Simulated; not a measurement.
Step 1 of the relaxation of Nb vacancy + H interstitial + H interstitial in bcc Nb, charge 0: positions (Å) and forces (eV/Å). Computed with PBE, PAW (plane waves to 420 eV). 4×4×4 shifted k-points, no spin polarisation. The relaxation began from host sites. No random moves were made, so the site's symmetry is held. Other starts of this defect can end lower.

```
55
Lattice="9.9327 0.0000 0.0000 0.0000 9.9327 0.0000 0.0000 0.0000 9.9327" Properties=species:S:1:pos:R:3:forces:R:3 pbc="T T T"
Nb     1.6554     1.6554     1.6554   -0.2971   -0.2513   -0.2513
Nb     0.0000     0.0000     3.3109    0.0000    0.0000    0.2128
Nb     1.6554     1.6554     4.9663    0.0070    0.0206    0.0000
Nb     0.0000     0.0000     6.6218    0.0000    0.0000   -0.2128
Nb     1.6554     1.6554     8.2772   -0.2971   -0.2513    0.2513
Nb     0.0000     3.3109     0.0000    0.0000    0.2128    0.0000
Nb     1.6554     4.9663     1.6554    0.0070    0.0000    0.0206
Nb     0.0000     3.3109     3.3109    0.0000   -0.0688   -0.0688
Nb     1.6554     4.9663     4.9663    0.0751    0.0000    0.0000
Nb     0.0000     3.3109     6.6218    0.0000   -0.0688    0.0688
Nb     1.6554     4.9663     8.2772    0.0070    0.0000   -0.0206
Nb     0.0000     6.6218     0.0000    0.0000   -0.2128    0.0000
Nb     1.6554     8.2772     1.6554   -0.2971    0.2513   -0.2513
Nb     0.0000     6.6218     3.3109    0.0000    0.0688   -0.0688
Nb     1.6554     8.2772     4.9663    0.0070   -0.0206    0.0000
Nb     0.0000     6.6218     6.6218    0.0000    0.0688    0.0688
Nb     1.6554     8.2772     8.2772   -0.2971    0.2513    0.2513
Nb     3.3109     0.0000     0.0000   -0.1582    0.0000    0.0000
Nb     4.9663     1.6554     1.6554    0.0000   -0.0079   -0.0079
Nb     3.3109     0.0000     3.3109   -0.0835    0.0000   -0.0161
Nb     4.9663     1.6554     4.9663    0.0000   -0.0509    0.0000
Nb     3.3109     0.0000     6.6218   -0.0835    0.0000    0.0161
Nb     4.9663     1.6554     8.2772    0.0000   -0.0079    0.0079
Nb     3.3109     3.3109     0.0000   -0.0835   -0.0161    0.0000
Nb     4.9663     4.9663     1.6554    0.0000    0.0000   -0.0509
Nb     3.3109     3.3109     3.3109   -0.0068    0.0287    0.0287
Nb     4.9663     4.9663     4.9663    0.0000    0.0000    0.0000
Nb     3.3109     3.3109     6.6218   -0.0068    0.0287   -0.0287
Nb     4.9663     4.9663     8.2772    0.0000    0.0000    0.0509
Nb     3.3109     6.6218     0.0000   -0.0835    0.0161    0.0000
Nb     4.9663     8.2772     1.6554    0.0000    0.0079   -0.0079
Nb     3.3109     6.6218     3.3109   -0.0068   -0.0287    0.0287
Nb     4.9663     8.2772     4.9663    0.0000    0.0509    0.0000
Nb     3.3109     6.6218     6.6218   -0.0068   -0.0287   -0.0287
Nb     4.9663     8.2772     8.2772    0.0000    0.0079    0.0079
Nb     6.6218     0.0000     0.0000    0.1582    0.0000    0.0000
Nb     8.2772     1.6554     1.6554    0.2971   -0.2513   -0.2513
Nb     6.6218     0.0000     3.3109    0.0835    0.0000   -0.0161
Nb     8.2772     1.6554     4.9663   -0.0070    0.0206    0.0000
Nb     6.6218     0.0000     6.6218    0.0835    0.0000    0.0161
Nb     8.2772     1.6554     8.2772    0.2971   -0.2513    0.2513
Nb     6.6218     3.3109     0.0000    0.0835   -0.0161    0.0000
Nb     8.2772     4.9663     1.6554   -0.0070    0.0000    0.0206
Nb     6.6218     3.3109     3.3109    0.0068    0.0287    0.0287
Nb     8.2772     4.9663     4.9663   -0.0751    0.0000    0.0000
Nb     6.6218     3.3109     6.6218    0.0068    0.0287   -0.0287
Nb     8.2772     4.9663     8.2772   -0.0070    0.0000   -0.0206
Nb     6.6218     6.6218     0.0000    0.0835    0.0161    0.0000
Nb     8.2772     8.2772     1.6554    0.2971    0.2513   -0.2513
Nb     6.6218     6.6218     3.3109    0.0068   -0.0287    0.0287
Nb     8.2772     8.2772     4.9663   -0.0070   -0.0206    0.0000
Nb     6.6218     6.6218     6.6218    0.0068   -0.0287   -0.0287
Nb     8.2772     8.2772     8.2772    0.2971    0.2513    0.2513
H      1.2416     0.0000     0.0000    0.6201    0.0000    0.0000
H     -1.2416     0.0000     0.0000   -0.6201    0.0000    0.0000
```

The cell's energy here lies 0.29 eV above the relaxed end, reached after 5 steps.
